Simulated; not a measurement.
Consider a (110) superlattice of 14 layers of Ge and 6 of ZnS (both in the zinc blende type), in-plane lattice that of Ge; the cell holds Ge28Zn6S6; the substrate's cell, relaxed on its own mesh, departs from cubic by 0.3 %.

Levels used, each named beside its values: PBE (plane waves to 420 eV, PAW); r2SCAN (plane waves to 500 eV, PAW). Geometries and values that name no level are of the first. Scalar-relativistic, without spin–orbit coupling; PBE gaps are too small against experiment. Its k-point mesh 8×6×1, Fermi–Dirac width 0.01 eV.

### Question
Predict its period and gap.

### Answer
* **period**: 39.79 Å
* **in-plane lattice vector**: 4.078 Å
* **strain of bulk ZnS held on this lattice, in plane and along the normal**: +5.93 and +5.64 %, then -3.21 %
* **PBE gap of the superlattice on the k-point mesh**: 0.05 eV, small but open, where PBE leaves bulk Ge with practically no gap
* **r2SCAN gap of the superlattice over the mesh and listed points off it**: 0.10 eV
